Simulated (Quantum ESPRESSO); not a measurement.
A self-consistent single point of Rb3Ge (I4/mmm, 4 atoms in the cell) with Quantum ESPRESSO

Method of the run: LDA (PZ), GBRV 1.5 ultrasoft (LDA) pseudopotentials (plane waves; Quantum ESPRESSO).

This input was run:

```fortran
&CONTROL
  calculation = 'scf'
  prefix = 'rb3ge'
  outdir = './work'
  pseudo_dir = './'
  verbosity = 'high'
  tprnfor = .true.
  tstress = .true.
/
&SYSTEM
  ibrav = 0
  nat = 4
  ntyp = 2
  ecutwfc = 50
  ecutrho = 250
  occupations = 'smearing'
  smearing = 'fd'
  degauss = 0.0036749
/
&ELECTRONS
  conv_thr = 1.0e-11
  mixing_beta = 0.4
/
ATOMIC_SPECIES
Rb    85.4678  rb_lda_v1.uspp.F.UPF
Ge    72.6300  ge_lda_v1.4.uspp.F.UPF
CELL_PARAMETERS {angstrom}
  -3.1494270000     3.1494270000     4.8635130000
   3.1494270000    -3.1494270000     4.8635130000
   3.1494270000     3.1494270000    -4.8635130000
ATOMIC_POSITIONS {crystal}
Rb    0.7500000000    0.2500000000    0.5000000000
Rb    0.2500000000    0.7500000000    0.5000000000
Rb    0.5000000000    0.5000000000    0.0000000000
Ge    0.0000000000    0.0000000000    0.0000000000
K_POINTS {automatic}
6 6 6  0 0 0
```

The program printed (abridged):

```
     Message from routine setup:
     using ibrav=0 with symmetry is DISCOURAGED, use correct ibrav instead
     G-vector sticks info
     --------------------
     sticks:   dense  smooth     PW     G-vecs:    dense   smooth      PW
     Sum        3089    2457    767                86891    62085   10803

     bravais-lattice index     =            0
     lattice parameter (alat)  =      12.4624  a.u.
     unit-cell volume          =    1302.1762 (a.u.)^3
     number of atoms/cell      =            4
     number of atomic types    =            2
     number of electrons       =        41.00
     number of Kohn-Sham states=           25
     kinetic-energy cutoff     =      50.0000  Ry
     charge density cutoff     =     250.0000  Ry
     scf convergence threshold =      1.0E-11
     mixing beta               =       0.4000
     number of iterations used =            8  plain     mixing
     Exchange-correlation=  SLA  PZ   NOGX NOGC
                           (   1   1   0   0   0   0   0)

     crystal axes: (cart. coord. in units of alat)
               a(1) = (  -0.477561   0.477561   0.737476 )
               a(2) = (   0.477561  -0.477561   0.737476 )
               a(3) = (   0.477561   0.477561  -0.737476 )

     reciprocal axes: (cart. coord. in units 2 pi/alat)
               b(1) = (  0.000000  1.046986  0.677988 )
               b(2) = (  1.046986  0.000000  0.677988 )
               b(3) = (  1.046986  1.046986  0.000000 )

     ./rb_lda_v1.uspp.F.UPF
     Pseudo is Ultrasoft + core correction, Zval =  9.0
     Using radial grid of  881 points,  6 beta functions with:
     Q(r) pseudized with  8 coefficients,  rinner =    1.900   1.900   1.900
                                                       1.900   1.900

     ./ge_lda_v1.4.uspp.F.UPF
     Pseudo is Ultrasoft + core correction, Zval = 14.0
     Using radial grid of  873 points,  6 beta functions with:
     Q(r) pseudized with  8 coefficients,  rinner =    1.400   1.400   1.400
                                                       1.400   1.400

     atomic species   valence    mass     pseudopotential
     Rb                9.00    85.46780     Rb( 1.00)
     Ge               14.00    72.63000     Ge( 1.00)

     16 Sym. Ops., with inversion, found

   Cartesian axes

     site n.     atom                  positions (alat units)
         1        Rb     tau(   1) = (  -0.0000000   0.4775613   0.3687378  )
         2        Rb     tau(   2) = (   0.4775613  -0.0000000   0.3687378  )
         3        Rb     tau(   3) = (   0.0000000   0.0000000   0.7374757  )
         4        Ge     tau(   4) = (   0.0000000   0.0000000   0.0000000  )

   Crystallographic axes

     site n.     atom                  positions (cryst. coord.)
         1        Rb     tau(   1) = (  0.7500000  0.2500000  0.5000000  )
         2        Rb     tau(   2) = (  0.2500000  0.7500000  0.5000000  )
         3        Rb     tau(   3) = (  0.5000000  0.5000000  0.0000000  )
         4        Ge     tau(   4) = (  0.0000000  0.0000000  0.0000000  )

     number of k points=    30  Fermi-Dirac smearing, width (Ry)=  0.0037
                       cart. coord. in units 2pi/alat
        k(    1) = (   0.0000000   0.0000000   0.0000000), wk =   0.0092593
        k(    2) = (   0.1744977   0.1744977   0.0000000), wk =   0.0370370
        k(    3) = (   0.3489953   0.3489953   0.0000000), wk =   0.0370370
   [... 27 lines left out ...]

     Dense  grid:    86891 G-vectors     FFT dimensions: (  64,  64,  64)

     Smooth grid:    62085 G-vectors     FFT dimensions: (  60,  60,  60)

     Initial potential from superposition of free atoms

     starting charge      39.4862, renormalised to      41.0000

     negative rho (up, down):  1.974E-01 0.000E+00

     Self-consistent Calculation

     iteration #  1     ecut=    50.00 Ry     beta= 0.40
     Davidson diagonalization with overlap

---- Real-time Memory Report at c_bands before calling an iterative solver
           317 MiB given to the printing process from OS
           156 MiB allocation reported by mallinfo(arena+hblkhd)
------------------
     ethr =  1.00E-02,  avg # of iterations =  2.0

     negative rho (up, down):  1.914E-01 0.000E+00

     total energy              =    -372.74333936 Ry
     estimated scf accuracy    <       0.76567533 Ry

     iteration #  2     ecut=    50.00 Ry     beta= 0.40
     Davidson diagonalization with overlap

---- Real-time Memory Report at c_bands before calling an iterative solver
           437 MiB given to the printing process from OS
           186 MiB allocation reported by mallinfo(arena+hblkhd)
------------------
     ethr =  1.87E-03,  avg # of iterations =  2.0

     negative rho (up, down):  1.890E-01 0.000E+00

     total energy              =    -372.80759084 Ry
     estimated scf accuracy    <       0.06978690 Ry

     iteration #  3     ecut=    50.00 Ry     beta= 0.40
     Davidson diagonalization with overlap

---- Real-time Memory Report at c_bands before calling an iterative solver
           439 MiB given to the printing process from OS
           188 MiB allocation reported by mallinfo(arena+hblkhd)
------------------
     ethr =  1.70E-04,  avg # of iterations =  2.0

     negative rho (up, down):  1.898E-01 0.000E+00

     total energy              =    -372.81854765 Ry
     estimated scf accuracy    <       0.00380867 Ry

   [... 9 blocks of this kind left out ...]

     iteration # 13     ecut=    50.00 Ry     beta= 0.40
     Davidson diagonalization with overlap

---- Real-time Memory Report at c_bands before calling an iterative solver
           453 MiB given to the printing process from OS
           202 MiB allocation reported by mallinfo(arena+hblkhd)
------------------
     ethr =  1.00E-13,  avg # of iterations =  3.8

     negative rho (up, down):  1.902E-01 0.000E+00

     total energy              =    -372.81868972 Ry
     estimated scf accuracy    <          1.1E-11 Ry

     iteration # 14     ecut=    50.00 Ry     beta= 0.40
     Davidson diagonalization with overlap

---- Real-time Memory Report at c_bands before calling an iterative solver
           454 MiB given to the printing process from OS
           202 MiB allocation reported by mallinfo(arena+hblkhd)
------------------
     ethr =  1.00E-13,  avg # of iterations =  2.0

     negative rho (up, down):  1.902E-01 0.000E+00

     End of self-consistent calculation

          k = 0.0000 0.0000 0.0000 (  7785 PWs)   bands (ev):

   -24.7414 -24.0496 -24.0346 -19.9150 -19.9142 -19.9099 -19.9099 -19.9067
    -8.9272  -8.8497  -8.8497  -8.2526  -8.2526  -8.1689  -8.0831  -8.0711
    -8.0711  -3.0170   3.4492   3.8838   3.9337   3.9337   5.6813   5.9877
     6.7733

     occupation numbers
     1.0000   1.0000   1.0000   1.0000   1.0000   1.0000   1.0000   1.0000
     1.0000   1.0000   1.0000   1.0000   1.0000   1.0000   1.0000   1.0000
     1.0000   1.0000   0.9999   0.6198   0.3755   0.3755   0.0000   0.0000
     0.0000

          k = 0.1745 0.1745 0.0000 (  7799 PWs)   bands (ev):

   -24.7408 -24.0484 -24.0365 -19.9150 -19.9142 -19.9099 -19.9099 -19.9067
    -8.9367  -8.8628  -8.8457  -8.2418  -8.2094  -8.1586  -8.1287  -8.0847
    -8.0683  -2.9737   2.9796   3.9114   3.9388   4.6205   5.9522   6.2347
     6.3138

     occupation numbers
     1.0000   1.0000   1.0000   1.0000   1.0000   1.0000   1.0000   1.0000
     1.0000   1.0000   1.0000   1.0000   1.0000   1.0000   1.0000   1.0000
     1.0000   1.0000   1.0000   0.4840   0.3515   0.0000   0.0000   0.0000
     0.0000

   [... 28 blocks of this kind left out ...]

     the Fermi energy is     3.9082 ev

!    total energy              =    -372.81868972 Ry
     estimated scf accuracy    <          4.6E-13 Ry
     smearing contrib. (-TS)   =      -0.00552001 Ry
     internal energy E=F+TS    =    -372.81316970 Ry

     The total energy is F=E-TS. E is the sum of the following terms:
     one-electron contribution =    -224.51441457 Ry
     hartree contribution      =     128.17339372 Ry
     xc contribution           =     -96.04318085 Ry
     ewald contribution        =    -180.42896800 Ry

     convergence has been achieved in  14 iterations

     negative rho (up, down):  1.902E-01 0.000E+00

     Forces acting on atoms (cartesian axes, Ry/au):

     atom    1 type  1   force =    -0.00000000    0.00000000    0.00000000
   [... zero for the other atoms too ...]

     Total force =     0.000000     Total SCF correction =     0.000000

     negative rho (up, down):  1.902E-01 0.000E+00
          total   stress  (Ry/bohr**3)                   (kbar)     P=      -15.04
  -0.00010135   0.00000000   0.00000000          -14.91        0.00        0.00
   0.00000000  -0.00010135   0.00000000            0.00      -14.91        0.00
   0.00000000   0.00000000  -0.00010401            0.00        0.00      -15.30

   JOB DONE.
```

The run converged in 14 iterations.

The starting cell comes from a database of computed structures (which also holds hypothetical and non-ambient phases and stackings), without a prior relaxation at this level. Its lattice was rescaled by a random factor within 2.5 % of one.

Cost on one core of a shared machine: roughly 2 min.
